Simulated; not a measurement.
The parent structure is C in the diamond structure (space group Fd-3m, No. 227).

```
CELL_PARAMETERS angstrom
      0.00000     1.77690     1.77690
      1.77690     0.00000     1.77690
      1.77690     1.77690     0.00000
ATOMIC_POSITIONS crystal
  C  0.50000 0.50000 0.50000
  C  0.75000 0.75000 0.75000
```

Cartesian axes are those of the cell as printed.

Method: PBEsol, spin-orbit coupling left out.

Strains are applied to the cell and any free atomic positions relax.

One change was made to it. Results:

| quantity | base | after |
|---|---|---|
| band gap | 4.03 eV | 3.24 eV |
| smallest direct gap | 5.57 eV | 4.95 eV |
| shortest interatomic distance | 1.539 Å | 1.568 Å |
| energy relative to the base (free energy F) | 0 meV/atom | +56 meV/atom |

### Question
Which change produced these results?
A) strain tensor (xx, yy, zz, yz, xz, xy) = (−1.72, +0.06, +0.36, −0.31, +1.67, −0.98) %
B) isotropic strain +0.23 %
C) uniaxial strain ε_yy = +5.58 %

### Answer
C, uniaxial strain ε_yy = +5.58 %. For comparison, the band gap in the other runs: isotropic strain +0.23 % gives 4.02 eV; strain tensor (xx, yy, zz, yz, xz, xy) = (−1.72, +0.06, +0.36, −0.31, +1.67, −0.98) % gives 3.53 eV.

No phonon test of stability was made.
